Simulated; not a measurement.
The parent structure is TaC in the rock salt structure (space group Fm-3m, No. 225; a = 4.476 Å).

Calculations: plane-wave PAW DFT at the PBE level (unnamed code 420 eV), without spin-orbit coupling, earlier PAW set.

One change was made to it. Results:

The volume per atom falls by 0.705 Å³, from 11.21 Å³ to 10.50 Å³; the band gap remains zero.

Which of these changes matches the shifts?
A) Ta → W
B) C → Si
C) Ta → Nb
D) C → Be

A, Ta → W. For comparison, the volume per atom in the other runs: C → Si gives 17.08 Å³; Ta → Nb gives 11.28 Å³; C → Be gives 13.86 Å³.

Stability against distortions was not tested. As relaxed here, TaSi and TaBe are hypothetical phases, not in the database extracts checked. For WC in this form, whether it has been made was not checked. All final runs are without spin polarisation. An odd electron count without spin: TaC, TaSi, NbC and TaBe.
